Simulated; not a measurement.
System: interstitial Li in BeSe (F-43m) (charge state +1). These are PBE, PAW (plane waves to 420 eV) values and carry that method's errors.

64-site cell at the relaxed PBE lattice, the Γ point alone, smearing 0.01 eV, spin-restricted, no finite-size correction. Static, classical nuclei. The charge state is imposed; whether it is stable for some Fermi level was not computed. Sites that were not tried may lie lower.

Barriers: single points on a 2×2×2 k-point mesh shifted by half a step at the bands' geometries.

Relaxed starting cell (atoms counted from 1):

```xyz
65
Lattice="10.3555 0.0000 0.0000 0.0000 10.3555 0.0000 0.0000 0.0000 10.3555" Properties=species:S:1:pos:R:3 pbc="T T T"
Be    -0.0088    -0.0052     0.0150
Be    -0.0169    -0.0143     5.1932
Be    -0.0174     5.1727     0.0231
Be    -0.0149     5.1930     5.1724
Be     5.1685    -0.0132     0.0236
Be     5.1898    -0.0115     5.1721
Be     5.1891     5.1924     0.0203
Be     5.2435     5.2486     5.1150
Se     1.2593     1.2625     3.8634
Se     1.2852     1.2888     9.0764
Se     1.2851     6.4750     3.8902
Se     1.2591     6.5020     9.1022
Se     6.4718     1.2885     3.8898
Se     6.4982     1.2633     9.1018
Se     6.4979     6.5017     3.8626
Se     6.4715     6.4748     9.0762
Be    -0.0179     2.5921     2.5871
Be    -0.0138     2.5713     7.7939
Be    -0.0090     7.7681     2.5961
Be    -0.0176     7.7784     7.7730
Be     5.1896     2.5704     2.5896
Be     5.2451     2.5176     7.8485
Be     5.1682     7.7779     2.5858
Be     5.1900     7.7754     7.7947
Se     1.2892     3.8821     1.3053
Se     1.2823     3.8824     6.4831
Se     1.2880     9.0594     1.3057
Se     1.2901     9.0598     6.4831
Se     6.4670     3.8815     1.3046
Se     6.4752     3.8828     6.4816
Se     6.4690     9.0599     1.3048
Se     6.4676     9.0599     6.4833
Be     2.5889    -0.0148     2.5873
Be     2.5677    -0.0110     7.7944
Be     2.5669     5.1934     2.5893
Be     2.5131     5.2488     7.8490
Be     7.7659    -0.0054     2.5960
Be     7.7753    -0.0132     7.7727
Be     7.7738     5.1721     2.5858
Be     7.7714     5.1928     7.7937
Se     3.8781     1.2929     1.3055
Se     3.8789     1.2855     6.4832
Se     3.8782     6.4708     1.3045
Se     3.8789     6.4795     6.4826
Se     9.0562     1.2918     1.3054
Se     9.0570     1.2935     6.4825
Se     9.0560     6.4724     1.3046
Se     9.0560     6.4711     6.4832
Be     2.5669     2.5705     0.0209
Be     2.5124     2.5151     5.1181
Be     2.5884     7.7786     0.0232
Be     2.5674     7.7755     5.1718
Be     7.7750     2.5927     0.0230
Be     7.7719     2.5707     5.1712
Be     7.7654     7.7690     0.0138
Be     7.7744     7.7780     5.1924
Se     3.8777     3.8815     3.8855
Se     3.8780     3.8819     9.0796
Se     3.8789     9.0593     3.8940
Se     3.8788     9.0604     9.0721
Se     9.0560     3.8827     3.8937
Se     9.0566     3.8823     9.0713
Se     9.0565     9.0593     3.8927
Se     9.0563     9.0601     9.0730
Li     3.8792     3.8832     6.4819
```
Cell charge +1.

End state 1 differs by these moves (Å; atoms that move under 0.08 Å are left out):

```json
[
 {"atom": "1", "element": "Be", "Δx": "-0.05", "Δy": "-0.05", "Δz": "0.05"},
 {"atom": "8", "element": "Be", "Δx": "-0.07", "Δy": "-0.07", "Δz": "0.07"},
 {"atom": "22", "element": "Be", "Δx": "0.00", "Δy": "0.07", "Δz": "-0.07"},
 {"atom": "36", "element": "Be", "Δx": "0.07", "Δy": "0.00", "Δz": "-0.07"},
 {"atom": "50", "element": "Be", "Δx": "0.07", "Δy": "0.07", "Δz": "0.00"},
 {"atom": "65", "element": "Li", "Δx": "-1.30", "Δy": "-1.30", "Δz": "1.29"}
]
```

### Question
What is the computed forward and backward barriers to end state 1 (PBE, PAW)?

### Answer
forward 0.72 eV, backward 0.52 eV; at the saddle point atom 65 has neighbours 3 Be at 2.33; 3 Se at 2.24 Å. The saddle point's order was not checked, and it lies on a symmetry element of the cell, where a band can be held.
